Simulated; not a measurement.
CdS under load (space group P6_3mc), PBEsol with spin-orbit coupling, rigid bands run with an electronic-structure code. Condition of this run: hydrostatic pressure 5 GPa (the target of the relaxation), with the wurtzite structure kept, although real CdS turns to rocksalt below this pressure. Band gap 1.23 eV, N_c = 1.28e18 cm⁻³ and N_v = 3.91e19 cm⁻³ at 300 K, conductivity masses along z (a = (4.03, 0.00, 0.00) Å; b = (-2.01, 3.49, 0.00) Å; c = (0.00, 0.00, 6.56) Å) of 0.136 mₑ (electrons) and 1.41 mₑ (holes). Take k_BT = 0.02585 eV.

Task: Find the intrinsic carrier density and the intrinsic Fermi level.

Result: n_i = √(N_c N_v) exp(−E_g/2k_BT) = 7.07e18 × exp(−23.79) = 3.3e8 cm⁻³. The level lies (k_BT/2) ln(N_v/N_c) = 44 meV from mid-gap (positive towards the conduction band). Each 0.1 eV added to the gap lowers n_i by a factor of 6.9.

Task: What thermal injection velocity √(2k_BT/πm) limits a ballistic channel along the direction named?

Result: 1.46e7 cm/s for electrons and 4.53e6 cm/s for holes, a ratio of √(m_h/m_e) = 3.22, for dilute carriers.

Task: A film of it is 5 nm thick, with its normal along the direction named. Estimate the confinement energies in an infinite well.

Result: ħ²π²/(2m t²) = 0.376 eV·nm²/(m/mₑ × t²) gives 111 meV for electrons and 10.7 meV for holes, so the gap would widen to about 1.35 eV. Finite barriers and nonparabolic bands lower this, and with several valleys or bands the heaviest mass along the normal sets the lowest level, not this average.

Rigid bands with the computed gap, which PBEsol puts far too low in CdS, so the real n_i is many orders of magnitude smaller; masses take one relaxation time for all states.
